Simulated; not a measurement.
Start from TiO$_{2}$ in the anatase structure (space group I4_1/amd, No. 141; a = 3.778 Å, c = 9.584 Å).

Computed with r2SCAN, spin-orbit coupling left out.

Before the change:

- Volume per atom = 11.40 Å³
- Smallest direct gap = 2.87 eV

Modification: a hydrostatic pressure of 7.5 GPa.

### Question
Estimate the effect on the volume per atom, smallest direct gap and mean deformation potential ΔEg/Δln V of the fundamental (indirect) gap.

### Answer
The volume per atom falls by 0.42 Å³, from 11.40 Å³ to 10.98 Å³; the smallest direct gap increases by 0.04 eV to 2.91 eV; the mean deformation potential ΔEg/Δln V of the indirect gap, which narrows from 2.53 eV to 2.49 eV, comes out as +1.1 eV.

Load acts through the strain it causes; cell and atoms are relaxed under it. No phonon test of stability was made. Competing high-pressure phases were not computed. The final runs are not spin-polarised.
